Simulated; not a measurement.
Response to strain in WC

Base system: WC (space group P-6m2, No. 187; relaxed with 0.1 eV smearing).

```
CELL_PARAMETERS angstrom
      2.92246     0.00000     0.00000
     -1.46123     2.53092     0.00000
      0.00000     0.00000     2.84619
ATOMIC_POSITIONS crystal
  W  0.00000 0.00000 0.00000
  C  0.33333 0.66667 0.50000
```

Cartesian axes are those of the cell as printed.

Strains are applied to the cell and any free atomic positions relax; under biaxial strain the out-of-plane vector relaxes too.

Calculations: PBE, PAW, 420 eV (no spin-orbit coupling).

Candidates:
(a) biaxial strain +2.50 %, plane normal [001], relaxed out of plane
(b) biaxial strain −2.50 %, plane normal [001], relaxed out of plane
(c) biaxial strain −0.50 %, plane normal [001], relaxed out of plane
(d) biaxial strain −2.00 %, plane normal [001], relaxed out of plane
(e) biaxial strain +0.50 %, plane normal [001], relaxed out of plane

Q: Order them by out-of-plane strain, highest first.

A: (b) biaxial strain −2.50 %, plane normal [001], relaxed out of plane (+0.96 %), (d) biaxial strain −2.00 %, plane normal [001], relaxed out of plane (+0.76 %), (c) biaxial strain −0.50 %, plane normal [001], relaxed out of plane (+0.18 %), (e) biaxial strain +0.50 %, plane normal [001], relaxed out of plane (-0.18 %), (a) biaxial strain +2.50 %, plane normal [001], relaxed out of plane (-0.85 %)

No phonon test of stability was made. The final runs are not spin-polarised.
